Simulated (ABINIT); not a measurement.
ABINIT 10.0.3, DFT, PBE, plane waves, JTH v2.0 PBE PAW: KF (from the phase in space group 221, mp-8454), 2 atoms. Basis and mesh were picked for this test and aren't claimed converged.

```json
{
 "cell": "3.26, 3.26, 3.26 Å; 90, 90, 90°",
 "task": "scf",
 "ecut": "17.5 Ha",
 "pawecutdg": "35 Ha",
 "nband": "16",
 "k mesh (ngkpt)": "6×6×6",
 "shiftk": "0×0×0",
 "nstep": "100",
 "tolvrs": "1e-09",
 "occopt": "1",
 "diemac": "12",
 "prtwf": "0",
 "prtden": "0",
 "iscf": "17 (default)",
 "npulayit": "7 (default)",
 "diemix": "0.7 (default)",
 "dielng": "1.07748 (default)",
 "kptopt": "1 (default)",
 "k-points after symmetry": "20",
 "bands": "16",
 "symmetry_operations": "48"
}
```

Settings of this run: paral_kgb = 1, np_spkpt = 2, npband = 1, npfft = 1, bandpp = 16, wfoptalg = 111, tolrde = 0.005, nbdbuf = 0, nline = 8, istwfk = *1, rmm_diis = 0; 2 ranks.

| iteration | deltaE (Ha) | residm | nres2 |
|---|---|---|---|
| 1 | -5.301E+01 | 6.150E-02 | 6.471E+00 |
| 2 | 6.517E-02 | 7.693E+01 | 3.525E+00 |
| 3 | -2.375E-02 | 5.788E+01 | 4.036E-01 |
| 4 | -4.021E-02 | 7.966E+00 | 6.026E-01 |
| 5 | 8.088E-01 | 5.828E+01 | 9.446E+00 |
| 6 | -8.029E-01 | 4.616E+01 | 3.379E-01 |
| 7 | 5.234E-01 | 5.961E+01 | 2.005E+00 |
| 8 | -5.374E-01 | 4.914E+01 | 1.849E-01 |
| 9 | 3.603E-01 | 4.638E+01 | 3.352E+00 |
| 10 | -9.629E-02 | 7.589E+01 | 1.314E+00 |
| 11 | -1.847E-01 | 5.401E+01 | 1.759E-01 |
| 12 | 2.152E-02 | 5.690E+01 | 3.042E-01 |
| 13 | 2.030E-02 | 7.498E+01 | 5.076E-02 |
| 14 | -5.776E-02 | 1.339E+00 | 1.925E-01 |
| … | … | … | … |
| 51 | 3.412E-02 | 6.820E+01 | 9.316E-02 |
| 52 | 7.312E-02 | 7.501E+01 | 5.681E-02 |
| 53 | -1.181E-01 | 5.916E+01 | 1.318E-01 |
| 54 | 9.222E-02 | 5.295E+01 | 1.247E-01 |
| 55 | 5.751E-03 | 7.667E+01 | 3.752E-02 |
| 56 | -1.033E-01 | 4.054E+00 | 1.526E-01 |
| 57 | 6.814E-02 | 6.439E+01 | 5.431E-02 |
| 58 | 3.693E-02 | 3.229E+01 | 3.354E-02 |
| … | … | … | … |
| 93 | 9.679E-02 | 5.939E+01 | 2.438E-02 |
| 94 | -2.835E-02 | 2.757E+00 | 2.247E-02 |
| 95 | -8.691E-02 | 5.902E+01 | 6.472E-02 |
| 96 | 1.637E-01 | 5.025E+01 | 1.522E-01 |
| 97 | -3.609E-02 | 4.872E+01 | 1.180E-01 |
| 98 | -1.240E-01 | 5.228E+01 | 1.696E-02 |
| 99 | 9.553E-02 | 4.351E+01 | 2.429E-02 |
| 100 | 3.601E-02 | 7.221E+01 | 2.898E-03 |

It was not converged within nstep = 100 iterations.

Task: Which change of settings makes this cycle converge?

Result: One answer among several that fit: nline = 4 (88 SCF iterations), all else kept. With more settings changed, the fewest of all runs of this system: wfoptalg = 114, nline = 4 (default), istwfk = set by the k-point (default) (10). Counts are of single runs.
